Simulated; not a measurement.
Starting geometry of a relaxation of a model of amorphous Hf₁₈O₃₅F₂, as a machine-learned potential (CHGNet) left it. It is a model cell: composition and starting density were chosen by hand, and all elements were melted together.

```xyz
55
Lattice="8.9330 0.0000 0.0000 0.0000 8.9330 0.0000 0.0000 0.0000 8.9330" Properties=species:S:1:pos:R:3 pbc="T T T"
Hf     0.1770     8.8758     1.1010
Hf     2.2175     5.0507     6.2572
Hf     2.4421     6.5922     0.7471
Hf     4.8021     5.6775     3.7848
Hf     4.7466     7.4062     7.0260
Hf     2.9428     0.0569     3.6666
Hf     8.2015     7.2713     6.8520
Hf     0.2188     3.9624     8.7003
Hf     2.0298     1.2884     7.1725
Hf     8.6766     5.6664     3.2693
Hf     6.6732     8.4677     4.0799
Hf     5.7537     4.0963     6.9058
Hf     4.5503     2.5879     4.6362
Hf     7.1230     2.3726     2.2060
Hf     4.1929     0.5131     0.5707
Hf     6.0050     5.7721     0.8204
Hf     3.6962     3.5642     1.4424
Hf     7.1716     1.2922     7.5937
O      4.7412     8.0064     3.9842
O      4.8957     4.3594     8.7336
O      3.8504     0.2040     7.4402
O      1.4266     3.2545     7.1373
O      6.4730     8.5253     6.2699
O      1.9048     4.5538     0.9031
O      5.1306     7.5416     0.1285
O      1.7158     8.6379     8.7656
O      7.8839     5.1530     0.7523
O      8.3396     3.7318     2.9588
O      8.6570     2.0131     0.6026
O      3.5716     4.0194     3.5383
O      6.4681     6.0940     7.3106
O      3.1645     8.1833     1.8336
O      8.0625     7.0959     4.7946
O      5.7124     2.1135     6.4432
O      3.0391     6.3374     7.7927
O      7.8429     8.3036     8.5864
O      6.0017     1.4419     0.4261
O      1.1512     5.2506     4.5988
O      6.5535     6.4443     2.8104
O      6.2514     1.6104     3.9293
O      3.7941     3.7470     6.2350
O      5.9149     4.3874     4.8533
O      7.6157     0.2203     2.4636
O      0.1095     0.6432     6.7166
O      0.4675     5.7329     7.3971
O      0.6873     6.9639     1.9049
O      7.5723     3.3269     7.5240
O      3.0306     2.0902     0.0807
O      5.7244     3.8352     2.0541
O      4.0329     5.7587     1.7967
O      2.9444     1.4052     5.2125
O      3.9699     6.2106     5.5489
O      3.8999     1.6601     2.5724
F      1.8854     7.8984     4.9191
F      1.2144     0.7966     2.8141
```

Level of theory: PBE, scalar-relativistic without spin-orbit coupling (plane waves to 420 eV, PAW). Sampling: the zone centre alone; Fermi-Dirac width 0.02 eV; no spin polarisation. The cell is held.

Cut-offs for bonds: Hf-Hf 3.34 Å, Hf-O 2.68 Å, Hf-F 2.55 Å, O-O 1.58 Å, O-F 1.48 Å, F-F 1.37 Å. Two cations that share two anions don't count as bonded, nor two that share one unless they lie closer than Hf-Hf 3.25 Å.

Task: What does the relaxation do?

Result: The energy falls by 4 meV/atom in 11 steps, and the largest force component goes from 0.48 to 0.021 eV/Å. The run converged. Stress components of up to 1.4 GPa stay. Mean coordination at one set of cut-offs (metal atoms count anions alone where O, N, F or Cl are present): Hf 6.17 to 6.33, O 3.09 to 3.17, F 1.50 to 1.50.

Task: Which 12 atoms move most, and how (Å, apart from the cell's own change and a common shift)?

Result: 
```
atom     dx     dy     dz
----  -----  -----  -----
O19   -0.03   0.01   0.22
O32    0.16  -0.06   0.08
O26    0.12  -0.02   0.11
O52    0.02  -0.14  -0.01
O27    0.05   0.12   0.06
O41   -0.05  -0.12   0.03
Hf5   -0.06   0.03  -0.09
O25   -0.08   0.01  -0.08
O47   -0.06   0.04   0.07
O44    0.05   0.02   0.08
Hf9    0.04   0.07  -0.03
O46    0.07   0.04   0.03
```
